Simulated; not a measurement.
Consider YOF (space group P4/nmm, No. 129; a cell from a computed database, its experimental status unchecked).

```
CELL_PARAMETERS angstrom
      3.81086     0.00000     0.00000
      0.00000     3.81086     0.00000
      0.00000     0.00000     5.42129
ATOMIC_POSITIONS crystal
  Y  0.50000 0.00000 0.71138
  Y  0.00000 0.50000 0.28862
  O  0.00000 0.00000 0.50000
  O  0.50000 0.50000 0.50000
  F  0.50000 0.50000 0.00000
  F  0.00000 0.00000 0.00000
```

Computed with PBEsol/PAW, spin-orbit coupling left out.

One change was made to it. Results:

The volume per atom falls by 0.44 Å³ to 12.68 Å³; the gap character is still indirect, A–Z (53 % along) → Γ; the smallest direct gap increases by 0.10 eV (5.29 eV → 5.39 eV); the c/a ratio shrinks by 0.003 to 1.420.

Which change produced these results?
A. pressure 10 GPa
B. pressure −2 GPa
C. pressure −1 GPa
D. pressure 5 GPa

D, pressure 5 GPa. For comparison, the volume per atom in the other runs: pressure −1 GPa gives 13.22 Å³; pressure 10 GPa gives 12.30 Å³; pressure −2 GPa gives 13.33 Å³.

Load acts through the strain it causes; cell and atoms are relaxed under it. No phonon test of stability was made. No other phases were tried under pressure.
